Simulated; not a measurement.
## Surface dipole against coverage: Cl on fcc Ag (111)

One Cl atom in each cell of a four-layer slab of fcc Ag (111), started at a threefold hollow (fcc) site; the adatom and the upper two layers relax, with a dipole correction. Δφ is the change of the top face's work function against the clean slab's 4.44 eV. By the Helmholtz relation an adatom's dipole is μ = |Δφ|/(0.377 eV × n) in debye, for n adatoms per nm². In Topping's model neighbouring dipoles depolarise each other, so that 1/μ = (1 + 9α·n^(3/2))/μ0 is a line in x = n^(3/2). All values below come from PBE (plane waves to 420 eV, PAW). All cells sample the k points of the 1×1 cell's 12×12×1 mesh, with Fermi-Dirac smearing of 0.1 eV (energies taken to zero smearing), without spin polarisation or spin-orbit coupling.

| cell | x (nm⁻³) | 1/μ (1/D) | n (nm⁻²) | Δφ (eV) |
|---|---|---|---|---|
| 4×3 | 1.19 | 1.03 | 1.12 | +0.41 |
| 3×3 | 1.82 | 1.04 | 1.49 | +0.54 |
| 4×2 | 2.18 | 1.07 | 1.68 | +0.59 |
| 3×2 | 3.35 | 1.08 | 2.24 | +0.78 |
| 2×2 | 6.13 | 1.12 | 3.35 | +1.13 |
| 3×1 | 9.45 | 1.30 | 4.47 | +1.30 |
| 2×1 | 17.38 | 1.46 | 6.71 | +1.73 |
| 1×1 | 49.16 | ? | 13.42 | ? |

Task: Using a straight line, estimate the missing 1/μ at x = 49.16 from the other rows, showing the fit.

Result: With u = x - 6, the rows have u = -4.810, -4.180, -3.820, -2.650, 0.130, 3.450, 11.380. Means: u -0.071429, 1/μ 1.157. About the means, the sum of products is 5.5731 and the sum of squares of u is 203.61; the slope is their ratio. Least squares gives 1/μ = 1.159 + 0.02737·u. Residuals (row less fit): 0.003, -0.005, 0.016, -0.006, -0.043, 0.047, -0.010; standard error 0.030 (degrees of freedom: 5). At x = 0 the line gives 1/μ0 = 0.99, so a lone adatom carries about 1.0 D, its negative end outward; slope over intercept is 9α, which makes α about 3 Å³. At the withheld row, u = 43.160, so 1/μ = 1.159 + 0.02737 × 43.160 = 2.340 1/D. The calculation gives 2.55 1/D, 0.210 1/D above the prediction (13.8 % of the range of 1/μ in the table). The row lies outside the fitted rows, so this is an extrapolation.

The model takes a square or triangular net of point dipoles; elongated cells hold rows, and dense layers bond among themselves. Only series are tabulated where Δφ keeps its sign and exceeds 0.12 eV.

As a change of work function, the prediction is 0.377 × 13.42/2.34 = 2.16 eV in size, against 1.98 eV from the run.

Each row is one calculation, so residuals can be the form's limits or numerical noise.
